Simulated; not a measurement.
CsPbBr3 under load (space group Pm-3m), PBEsol with spin-orbit coupling, rigid bands. Condition of this run: hydrostatic pressure -2 GPa (the target of the relaxation). Band gap 0.65 eV, N_c = 1.37e18 cm⁻³ and N_v = 1.64e18 cm⁻³ at 300 K, conductivity masses of 0.154 mₑ (electrons) and 0.173 mₑ (holes). Take k_BT = 0.02585 eV.

**Question.** Find the intrinsic carrier density and the intrinsic Fermi level.

**Answer.** n_i = √(N_c N_v) exp(−E_g/2k_BT) = 1.50e18 × exp(−12.57) = 5.2e12 cm⁻³. The level lies (k_BT/2) ln(N_v/N_c) = 2 meV from mid-gap (positive towards the conduction band). Each 0.1 eV added to the gap lowers n_i by a factor of 6.9.

**Question.** A film of it is 5 nm thick. Estimate the confinement energies in an infinite well.

**Answer.** ħ²π²/(2m t²) = 0.376 eV·nm²/(m/mₑ × t²) gives 97.7 meV for electrons and 86.9 meV for holes, so the gap would widen to about 0.83 eV. Finite barriers and nonparabolic bands lower this, and with several valleys or bands the heaviest mass along the normal sets the lowest level, not this average.

**Question.** What thermal injection velocity √(2k_BT/πm) limits a ballistic channel?

**Answer.** 1.37e7 cm/s for electrons and 1.29e7 cm/s for holes, a ratio of √(m_h/m_e) = 1.06, for dilute carriers.

Rigid bands with the computed gap; masses take one relaxation time for all states.

CsPbBr3 under load (space group Pm-3m): a high-temperature phase held by its symmetry.
